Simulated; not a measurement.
A self-consistent single point of LaSi2Ir2 (I4/mmm, 5 atoms in the cell) with the unnamed code.

Method of the run: LDA (PW92), PAW files made with PBE (plane waves; the unnamed code).

```
La(SiIr)2
1.0
   -2.06493     2.06493     5.17361
    2.06493    -2.06493     5.17361
    2.06493     2.06493    -5.17361
La Si Ir
1 2 2
Direct
  0.00000   0.00000   0.00000
  0.62904   0.62904   0.00000
  0.37096   0.37096   0.00000
  0.25000   0.75000   0.50000
  0.75000   0.25000   0.50000
```

Reference input (self-consistent single point, DFT, PBEsol, plane waves, PAW files made with PBE): basis.ecutwfc = 30.9 Ry; kpoints.mp_grid.grid = 9 9 9; hamiltonian.xc = pbesol; hamiltonian.pseudopotentials = {kind: paw} (the program's default PAW files); scf.occupations.method = gaussian; scf.occupations.width = 0.02 Ry. This run's input differs from it in these lines:

Unnamed-code input:
```diff
@@ -16,3 +16,3 @@
 hamiltonian:
-  xc: pbesol
+  xc: lda
   pseudopotentials: { paw: { folder: ./paw }, kind: paw }
```

The program printed (abridged):

```
SCF iter   1: F=—  HF=-30631.530741 eV  |F-HF|=—  |Δ(HF+E_count)|=         —  Δρ=1.30e-1  dr2=3.66e1  ethr=3.10e-3  ⟨swp⟩=5.3  Hψ=19053  notcnv=0
all-band conjugate gradients solve this SCF's bands
automatic band count: the SCF goes on with 37 bands, as 32 were too few: the levels above may hold too much charge
preconditioner: auto → Kerker (q_TF=auto, 2.506 Å⁻¹)
   [... lines left out ...]
SCF iter   7: F=—  HF=-30628.049587 eV  |F-HF|=—  |Δ(HF+E_count)|=   3.65e-4  Δρ=1.24e-4  dr2=4.05e-5  ethr=1.90e-6  ⟨swp⟩=2.0  Hψ=4194  notcnv=0  defer=1
SCF iter   8: F=—  HF=-30628.049577 eV  |F-HF|=—  |Δ(HF+E_count)|=   9.98e-6  Δρ=7.96e-5  dr2=1.07e-5  ethr=7.64e-8  ⟨swp⟩=2.6  Hψ=3937  notcnv=0  defer=1
SCF iter   9: F=—  HF=-30628.049574 eV  |F-HF|=—  |Δ(HF+E_count)|=   3.00e-6  Δρ=1.28e-5  dr2=2.20e-7  ethr=2.02e-8  ⟨swp⟩=2.0  Hψ=4166  notcnv=0  defer=2
SCF iter  10: F=-30628.049574 eV  HF=-30628.049574 eV  |F-HF|=6.44e-10  |Δ(HF+E_count)|=   6.45e-8  Δρ=1.29e-6  dr2=1.51e-9  ethr=1.89e-10  ⟨swp⟩=7.0  Hψ=12795  notcnv=0
SCF 1 converged in 10 iterations: F = -30628.049574 eV  dr2 = 1.51e-9
Free energy (F): -30628.049574 eV
Internal energy: -30627.982222 eV  (E = F + TS)
E sigma→0 (E₀):  -30628.015898 eV
Entropy (-TS):   -0.067352 eV (-13.470 meV/atom)
Fermi energy:    15.912085 eV
--- Forces (eV/Å), atoms counted from 1 ---
  atom   1  La     0.00000000     0.00000000     0.00000000
  atom   2  Si     0.00000000    -0.00000000     0.04534709
  atom   3  Si     0.00000000     0.00000000    -0.04534709
  atom   4  Ir     0.00000000     0.00000000     0.00000000
  atom   5  Ir     0.00000000     0.00000000     0.00000000
--- Stress (GPa, compression-positive) ---
       -7.057960       0.000000       0.000000
        0.000000      -7.057960       0.000000
       -0.000000       0.000000      -5.557061
  P = ⅓ Tr σ = -6.5577 GPa (-65.577 kbar)
  The stress holds the Pulay correction. Without it, at fixed plane waves, as pw.x and ABINIT print it: P = -6.5822 GPa
```

The run converged in 10 iterations. Against the reference run the pressure goes from -3.41 to -6.56 GPa and the largest force goes from 0.153 to 0.045 eV/Å.

The starting cell comes from a database of computed structures (which also holds hypothetical and non-ambient phases and stackings), without a prior relaxation at this level. Spin polarisation is off. With a pressure of about -7 GPa the cell is away from its equilibrium volume at this level. The unnamed code's pressure includes its estimate of the finite-basis (Pulay) stress.
